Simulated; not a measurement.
We look at the energy of the reaction as written. Reaction: 3/4 cell B + 1/4 NH3 (gas) → cell A. A negative value means that the right-hand side lies lower.

Cell A: a slab of Rh (fcc, Fm-3m) cut along (111), 28 atoms, hexagonal cell of 4.69 Å (19.1 Å²), symmetry P31m within 0.02 Å, 18.0 Å thick under 16 Å of vacuum, in-plane vectors held at the crystal's; planes from bottom to top: Rh3 × 8 | H3N, its two faces unlike (dipole correction applied); added, foreign or displaced atoms, above the top plane: NH3 bound through N to 1 Rh at 2.17 Å; spin state with PBE: run without spin, k-point mesh 11×11×1.
```
CELL_PARAMETERS angstrom
      4.69334     0.00000     0.00000
      2.34667     4.06455     0.00000
      0.00000     0.00000    33.95205
ATOMIC_POSITIONS crystal
  Rh 0.66676 0.33324 0.23676
  Rh 0.00000 0.00000 0.30064
  Rh 0.00000 0.33311 0.36536
  Rh 0.66704 0.33296 0.43077
  Rh 0.00000 0.00000 0.49601
  Rh 0.00000 0.33282 0.56125
  Rh 0.66839 0.33161 0.62616
  Rh 0.00000 0.00000 0.69228
  Rh 0.00000 0.66676 0.23676
  Rh 0.33333 0.33333 0.30070
  Rh 0.33311 0.66689 0.36536
  Rh 0.00000 0.66704 0.43077
  Rh 0.33333 0.33333 0.49591
  Rh 0.33282 0.66718 0.56125
  Rh 0.00000 0.66839 0.62616
  Rh 0.33333 0.33333 0.68944
  Rh 0.33324 0.00000 0.23676
  Rh 0.66667 0.66667 0.30070
  Rh 0.66689 0.00000 0.36536
  Rh 0.33296 0.00000 0.43077
  Rh 0.66667 0.66667 0.49591
  Rh 0.66718 0.00000 0.56125
  Rh 0.33161 0.00000 0.62616
  Rh 0.66667 0.66667 0.68944
  N  0.00000 0.00000 0.75621
  H  0.79303 0.20697 0.76564
  H  0.00000 0.79303 0.76564
  H  0.20697 0.00000 0.76564
```

Cell B: a slab of Rh (fcc, Fm-3m) cut along (111), 36 atoms, hexagonal cell of 5.42 Å (25.4 Å²), symmetry P3m1 within 0.02 Å, 18.0 Å thick under 16 Å of vacuum, in-plane vectors held at the crystal's; planes from bottom to top: Rh4 × 8 | H3N, its two faces unlike (dipole correction applied); added, foreign or displaced atoms, above the top plane: NH3 bound through N to 1 Rh at 2.15 Å; spin state with PBE: run without spin, k-point mesh 8×8×1.
```yaml
crystal:
  lattice:
    - [5.41940, 0.00000, 0.00000]
    - [2.70970, 4.69334, 0.00000]
    - [0.00000, 0.00000, 33.95205]
  atoms:
    - { symbol: Rh, position: [0.83342, 0.33317, 0.23672] }
    - { symbol: Rh, position: [0.33333, 0.33333, 0.23675] }
    - { symbol: Rh, position: [0.83342, 0.83342, 0.23672] }
    - { symbol: Rh, position: [0.33317, 0.83342, 0.23672] }
    - { symbol: Rh, position: [0.00000, 0.00000, 0.30054] }
    - { symbol: Rh, position: [0.49996, 0.00008, 0.30056] }
    - { symbol: Rh, position: [0.00008, 0.49996, 0.30056] }
    - { symbol: Rh, position: [0.49996, 0.49996, 0.30056] }
    - { symbol: Rh, position: [0.16663, 0.16663, 0.36536] }
    - { symbol: Rh, position: [0.66675, 0.16663, 0.36536] }
    - { symbol: Rh, position: [0.16663, 0.66675, 0.36536] }
    - { symbol: Rh, position: [0.66667, 0.66667, 0.36530] }
    - { symbol: Rh, position: [0.83339, 0.33322, 0.43073] }
    - { symbol: Rh, position: [0.33333, 0.33333, 0.43086] }
    - { symbol: Rh, position: [0.83339, 0.83339, 0.43073] }
    - { symbol: Rh, position: [0.33322, 0.83339, 0.43073] }
    - { symbol: Rh, position: [0.00000, 0.00000, 0.49611] }
    - { symbol: Rh, position: [0.49998, 0.00004, 0.49603] }
    - { symbol: Rh, position: [0.00004, 0.49998, 0.49603] }
    - { symbol: Rh, position: [0.49998, 0.49998, 0.49603] }
    - { symbol: Rh, position: [0.16647, 0.16647, 0.56156] }
    - { symbol: Rh, position: [0.66707, 0.16647, 0.56156] }
    - { symbol: Rh, position: [0.16647, 0.66707, 0.56156] }
    - { symbol: Rh, position: [0.66667, 0.66667, 0.56076] }
    - { symbol: Rh, position: [0.83361, 0.33277, 0.62654] }
    - { symbol: Rh, position: [0.33333, 0.33333, 0.62591] }
    - { symbol: Rh, position: [0.83361, 0.83361, 0.62654] }
    - { symbol: Rh, position: [0.33277, 0.83361, 0.62654] }
    - { symbol: Rh, position: [0.00000, 0.00000, 0.69282] }
    - { symbol: Rh, position: [0.49971, 0.00057, 0.68973] }
    - { symbol: Rh, position: [0.00057, 0.49971, 0.68973] }
    - { symbol: Rh, position: [0.49971, 0.49971, 0.68973] }
    - { symbol: N, position: [0.00000, 0.00000, 0.75628] }
    - { symbol: H, position: [0.89674, 0.20653, 0.76588] }
    - { symbol: H, position: [0.89674, 0.89674, 0.76588] }
    - { symbol: H, position: [0.20653, 0.89674, 0.76588] }
```

Reference: an isolated NH3 molecule (singlet) in a box of 13 × 12 × 12 Å.

All numbers come from an electronic-structure code, plane waves with PAW, its PAW set soft_1, cutoff 420 eV, 500 eV for r2SCAN. The structures are at rest with PBE, within the held lattices; other levels are single points on them. Neutral cells; Fermi-Dirac smearing of at most 0.10 eV in the solids, energies taken to zero width. The lattices are those relaxed with PBE, so at other levels the solids can be strained, which adds to the spread. Larger cells are relaxed from a start prepared with the learned potential CHGNet, on a coarser mesh till forces fall under 0.03 eV/Å, which some starts already meet. A dispersion term (D3(BJ), or D4 for r2SCAN) was computed beside these levels and is taken off wherever the name lacks it. Nuclei at rest; no vibrational terms. Cells are local rest points, mostly with their start's symmetry. The d electrons get no Hubbard U. Values are for these cell sizes. The cells' k-point meshes differ in density, so the last digit is unsettled. Cell A has symmetry P31m within 0.02 Å and got no random move, so less symmetric positions, which may lie lower, weren't tried. Cell B has symmetry P3m1 within 0.02 Å and got no random move, so less symmetric positions, which may lie lower, weren't tried.

Task: Estimate the value that r2SCAN returns for this input.

Result: -0.09 eV, for 3/4 cell B + 1/4 NH3 (gas) → cell A.

Task: How does the value move with the functional?

Result: 
| Level | value (eV) | less r2SCAN |
|---|---|---|
| PBE | -0.05 | 0.04 |

The levels shown span only 0.04 eV, too little to tell them apart.
